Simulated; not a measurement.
A periodic model of molten In24O30: The frame is taken from the liquid, at a set temperature of 2300 K (mean kinetic temperature of the stretch 2257 K), run with the CHGNet potential and a short-range wall. O atoms were pushed apart under 1.9 Å during the dynamics, to hinder bonds among them. The volume is set by the preparation, not predicted. It is a model cell: composition and starting density were chosen by hand, and all elements were melted together. Formal charges leave 12 electrons over. The stretch lasted under a few ps.

```
CELL_PARAMETERS angstrom
      9.22751     0.00000     0.00000
      0.00000     9.22751     0.00000
      0.00000     0.00000     9.22751
ATOMIC_POSITIONS crystal
  In 0.83022 0.92811 0.00029
  In 0.63370 0.28695 0.14185
  In 0.01591 0.99077 0.57820
  In 0.16332 0.41700 0.23935
  In 0.57803 0.16098 0.86297
  In 0.79958 0.27944 0.53653
  In 0.36595 0.55262 0.07336
  In 0.53872 0.82717 0.28807
  In 0.15785 0.77578 0.33427
  In 0.12948 0.04052 0.95223
  In 0.96706 0.36627 0.95565
  In 0.80400 0.74529 0.47402
  In 0.98195 0.11304 0.27588
  In 0.29555 0.68879 0.59863
  In 0.84754 0.57694 0.16876
  In 0.60186 0.52814 0.51182
  In 0.06134 0.48428 0.61683
  In 0.39181 0.05005 0.18715
  In 0.09541 0.69729 0.98323
  In 0.45963 0.83348 0.92477
  In 0.45676 0.02482 0.61711
  In 0.63466 0.55156 0.84060
  In 0.32723 0.36384 0.78294
  In 0.35904 0.27501 0.47144
  O  0.75530 0.44200 0.00278
  O  0.64249 0.04383 0.17759
  O  0.01736 0.75669 0.57962
  O  0.39550 0.37227 0.23677
  O  0.04668 0.94482 0.15824
  O  0.62662 0.94887 0.73996
  O  0.56893 0.24763 0.61425
  O  0.44003 0.54661 0.68049
  O  0.12521 0.23584 0.41302
  O  0.86622 0.71308 0.95815
  O  0.84773 0.01534 0.44218
  O  0.34809 0.83892 0.13622
  O  0.35602 0.06148 0.40218
  O  0.16856 0.55223 0.79408
  O  0.15324 0.30944 0.02675
  O  0.64978 0.63097 0.29083
  O  0.34748 0.10586 0.98873
  O  0.62396 0.26521 0.36891
  O  0.25990 0.49161 0.48025
  O  0.47177 0.38737 0.94046
  O  0.96034 0.30921 0.73711
  O  0.74570 0.56492 0.67092
  O  0.28203 0.90819 0.72628
  O  0.49357 0.70145 0.48371
  O  0.24487 0.17027 0.70091
  O  0.00200 0.90487 0.82760
  O  0.97393 0.44579 0.34749
  O  0.88178 0.18144 0.08244
  O  0.90930 0.76089 0.28052
  O  0.54437 0.65017 0.02632
```

These are PBE, scalar-relativistic without spin-orbit coupling (plane waves to 420 eV, PAW) values and carry that method's errors. Sampling: one k-point at (1/4, 1/4, 1/4); Fermi-Dirac width 0.1 eV; no spin polarisation.

Q: What static pressure (without the ions' kinetic part) does the frame have on this sampling and cutoff?

A: 8.41 GPa

Q: Give the DFT forces beside those of the CHGNet potential, and the mean absolute difference of the components.

A: 
```tsv
atom	Fx	Fy	Fz	Fx CHGNet	Fy CHGNet	Fz CHGNet
In1	-0.70	1.11	0.41	-0.07	1.03	0.26
In2	0.23	-0.46	0.82	0.20	-0.77	1.39
In3	2.24	-0.16	3.30	1.64	-0.15	2.55
In4	0.31	-0.62	1.17	0.40	-1.56	1.47
In5	1.16	-0.06	0.42	0.65	-0.26	-0.05
In6	-0.12	-0.95	-0.49	-0.89	-0.88	-0.72
In7	-2.06	-1.79	1.43	-2.00	-1.89	1.30
In8	1.01	-1.23	0.63	0.70	-0.39	0.34
In9	-1.18	0.07	-0.80	-1.59	0.15	-0.48
In10	1.48	1.32	-0.82	0.91	0.90	-1.17
In11	-2.46	-0.44	-1.54	-2.09	-0.37	-1.35
In12	1.21	1.22	0.73	0.83	0.91	0.44
In13	-0.75	1.59	0.89	-0.23	1.42	1.17
In14	-0.61	2.47	0.77	-0.82	2.40	0.97
In15	-0.61	0.86	1.14	-0.46	0.73	1.10
In16	-0.66	-4.04	-2.05	-0.11	-3.97	-2.35
In17	-2.24	-0.93	-2.13	-1.45	-0.75	-1.89
In18	0.41	2.75	0.80	0.72	2.47	0.94
In19	0.28	0.17	-1.28	-0.14	0.59	-1.27
In20	-0.78	1.71	-1.86	-0.51	1.17	-1.54
In21	-1.35	-0.98	-0.57	-1.57	-0.48	-0.36
In22	-1.61	-0.17	3.24	-1.99	0.13	2.70
In23	-1.85	-0.08	-0.20	-1.95	-0.69	-0.73
In24	-0.33	1.31	-1.18	-0.19	1.06	-0.83
O25	0.13	-0.68	0.69	0.05	-0.64	0.54
O26	-1.19	-1.98	-0.43	-1.15	-1.41	-0.84
O27	-0.15	-0.96	-0.70	0.16	-0.84	-0.81
O28	-0.01	-0.34	0.07	-0.25	0.13	-0.28
O29	1.52	-0.57	-1.98	1.34	-0.29	-1.67
O30	-0.49	-0.39	0.97	0.00	0.02	1.02
O31	-1.12	-0.40	2.06	-0.69	-0.67	2.33
O32	1.58	-1.94	2.63	1.37	-1.87	2.70
O33	-0.19	-0.97	-0.88	-0.26	-0.57	-0.90
O34	-0.91	-1.37	1.05	-0.85	-1.98	1.09
O35	-0.72	0.61	0.01	-0.75	0.46	0.08
O36	0.60	-0.96	0.37	0.33	-1.25	0.19
O37	0.65	-1.35	0.99	0.83	-1.49	1.07
O38	0.58	0.18	0.79	0.33	0.43	0.73
O39	2.13	-0.86	0.58	2.09	-0.32	0.91
O40	1.46	-1.33	-0.27	1.47	-1.40	-0.28
O41	-0.12	-0.46	-1.82	0.34	-0.14	-1.89
O42	0.84	1.80	-0.60	0.85	1.66	-0.34
O43	-1.16	-0.68	0.08	-1.25	-0.27	-0.19
O44	1.09	0.30	0.45	1.48	-0.09	0.78
O45	-0.49	0.23	-1.01	-0.66	0.28	-1.07
O46	3.31	0.51	-2.57	3.73	0.45	-2.11
O47	1.44	-2.15	-0.55	1.48	-2.12	-0.40
O48	-2.02	5.37	-0.97	-2.33	5.20	-1.01
O49	1.28	1.29	-0.52	1.62	1.31	-0.36
O50	0.07	1.89	0.31	-0.11	1.63	0.45
O51	-2.34	1.07	-0.22	-2.24	1.54	-0.45
O52	-0.25	-0.29	-0.22	-0.56	0.07	-0.59
O53	0.87	-0.14	-0.12	1.01	-0.45	0.17
O54	2.60	1.93	-1.02	2.62	1.82	-0.74
```
(forces in eV/Å)
Mean absolute difference 0.261 eV/Å against an r.m.s. DFT component of 1.35 eV/Å.
